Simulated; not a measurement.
**CsSnI3: pressure series**

Start from CsSnI3 in the cubic perovskite structure (space group Pm-3m, No. 221; a = 6.225 Å).

Cell and atoms are relaxed at each pressure.

The values are results of Kohn–Sham DFT with the r2SCAN functional, run with PAW and 500 eV plane waves, no spin-orbit coupling, earlier PAW set, not measurements.

| pressure (GPa) | volume per atom (Å³/atom) |
|---|---|
| -2 | 57.190 |
| -1 | 51.560 |
| 0 | 48.247 |
| 0.3 | 47.448 |
| 0.7 | 46.491 |
| 1.5 | 44.818 |
| 5 | 40.027 |
| 7.5 | ? |
| 10 | 36.051 |

**Question.** Fit the third-order Birch–Murnaghan form P(V) = (3B₀/2)[(V₀/V)^(7/3) − (V₀/V)^(5/3)]·[1 + (3/4)(B₀′ − 4)((V₀/V)^(2/3) − 1)] (squares taken in P) to the rows shown and predict the withheld row.

**Answer.** Least squares on the printed values gives V₀ = 48.227 Å³/atom, B₀ = 17.4 GPa, B₀′ = 4.6; this predicts 37.788 Å³/atom, and the run gives 37.797 Å³/atom, 0.009 higher.

The mesh was chosen for an insulator and is coarse for the gapless case. Load acts through the strain it causes; cell and atoms are relaxed under it. No phonon test of stability was made. No other phases were tried under pressure. All final runs are without spin polarisation. Many cubic perovskites are stable only at high temperature; tilts and polar distortions were not tested.
